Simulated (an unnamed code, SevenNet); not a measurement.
## How well does each level of theory give the c axis length of 1T (CdI2-type) PtTe2?

Reference value: 5.221 Å (measured, temperature not stated, no zero-point or thermal correction; as tabulated in Pelayo et al. (2023), arXiv:2312.15371).

```json
[
 {"level (code)": "SevenNet-l3i5", "value (Å)": "5.391", "difference (%)": "+3.26"},
 {"level (code)": "LDA (unnamed code)", "value (Å)": "5.094", "difference (%)": "-2.43"},
 {"level (code)": "BLYP (unnamed code)", "value (Å)": "11.133", "difference (%)": "+113"},
 {"level (code)": "PBE (unnamed code)", "value (Å)": "5.381", "difference (%)": "+3.06"},
 {"level (code)": "PBE+SOC (unnamed code)", "value (Å)": "5.430", "difference (%)": "+4.00"},
 {"level (code)": "PBE-D4 (unnamed code)", "value (Å)": "5.093", "difference (%)": "-2.45"},
 {"level (code)": "PBEsol-D3(BJ) (unnamed code)", "value (Å)": "4.958", "difference (%)": "-5.04"},
 {"level (code)": "rVV10 (unnamed code)", "value (Å)": "5.411", "difference (%)": "+3.64"},
 {"level (code)": "LC-ωPBE (unnamed code)", "value (Å)": "6.786", "difference (%)": "+30"},
 {"level (code)": "PBE0 (unnamed code)", "value (Å)": "5.464", "difference (%)": "+4.65"},
 {"level (code)": "PBE0-D3(BJ) (unnamed code)", "value (Å)": "5.068", "difference (%)": "-2.93"},
 {"level (code)": "PBE0-D4 (unnamed code)", "value (Å)": "5.086", "difference (%)": "-2.59"}
]
```

The reference's temperature isn't stated, so close values are not ranked against it. Off by more than 1.75 %, or 2.45 % on the side where a correction would as a rule narrow the miss (bounds picked here): BLYP (+113 %), LC-ωPBE (+30 %), PBEsol-D3(BJ) (-5.04 %), PBE0 (+4.65 %), PBE+SOC (+4.00 %), rVV10 (+3.64 %), SevenNet-l3i5 (+3.26 %), PBE (+3.06 %), PBE0-D3(BJ) (-2.93 %), PBE0-D4 (-2.59 %), PBE-D4 (-2.45 %).

The reference isn't brought to a static lattice, while the calculations are for one, so the differences are not the levels' errors alone.  Density-functional levels without +SOC have no spin–orbit coupling. LDA: LDA has no dispersion term either, though it tends to give short spacings of layers, chains or molecules. BLYP, PBE, PBE+SOC, LC-ωPBE, PBE0: the cell comes from a level without a dispersion term, which matters for the spacing of layers, chains or molecules. BLYP: the layers have come apart, so 11.133 Å is where the run ended on a nearly flat energy curve, not a meaningful equilibrium length; read it only as a failure to bind the layers. PBE, PBE+SOC, rVV10, LC-ωPBE: the relaxed cell lies over 5 % above the measured volume, where the minimum can be shallow; LC-ωPBE's is very shallow, so its length is rough. PBE0-D4: exact exchange on metals is sensitive to the k mesh and can open a false gap. PBE0-D4: the run warned that the count of filled bands differs between k points. Cutoffs and k meshes differ between the levels. The unnamed code's density-functional and Hartree–Fock values are scalar-relativistic unless marked +SOC, with PAW data made under PBE.

Machine-learned potentials (SevenNet-l3i5) are trained on DFT data: a solid inside that data is no test of them.

Differences are worked out from the printed values.

The unnamed code is an electronic-structure program.
